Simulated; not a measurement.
SnO2 (model structure, started from the polar ZrO2 type and relaxed to the non-polar Pbcn, No. 60, 12 atoms in the cell): smallest direct gap on the k points sampled by level of theory

No measured value is used here.

```tsv
level (code)	value (eV)	cell (Å³/atom)
LDA	1.51	11.62
PBEsol+SOC	1.27	11.93
r²SCAN+SOC	2.01	11.93
r²SCAN+rVV10	2.14	11.78
HSE06	3.04	11.93
```

Computed values are for a static lattice. Levels without +SOC have no spin–orbit coupling; where heavier elements are present it shifts gaps, mostly down, and can invert bands.  Values are at the PBEsol cell; LDA at the level's own relaxed cell; r²SCAN+rVV10 at the level's own relaxed cell. Cutoffs and k meshes differ between the levels. The program's density-functional and Hartree–Fock values are scalar-relativistic unless marked +SOC, with PAW data made under PBE.

A model structure was made by putting elements into a prototype or built by hand; it is no filed structure, need not be a known phase, and can be a saddle point held by its symmetry.

The program is a first-principles code.
